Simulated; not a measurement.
The reference is MgO in the rock salt structure (space group Fm-3m, No. 225; a = 4.2537 Å). Axes: x, y, z lie along the cube axes.

Levels (PAW): PBE (420 eV, scalar-relativistic without spin-orbit coupling); r2SCAN (500 eV, no SOC).

Its gap is 4.46 eV with PBE and 5.34 eV with r2SCAN.

One thing is altered: biaxial strain +3.75 %, plane normal [110], relaxed out of plane (Cartesian); in-plane vectors clamped, the third vector and the atoms free.

With PBE the gap becomes 3.71 eV.

If the r2SCAN correction stayed the same, what would the r2SCAN gap be, and what does the r2SCAN run give?

A rigid correction of +0.88 eV gives 4.59 eV. The r2SCAN run gives 4.56 eV, so the two effects roughly add.

A biaxial case was relaxed in a doubled cell and then solved in the primitive one. Single points use the geometry relaxed with PBE. Whether these cells are dynamically stable was not tested.
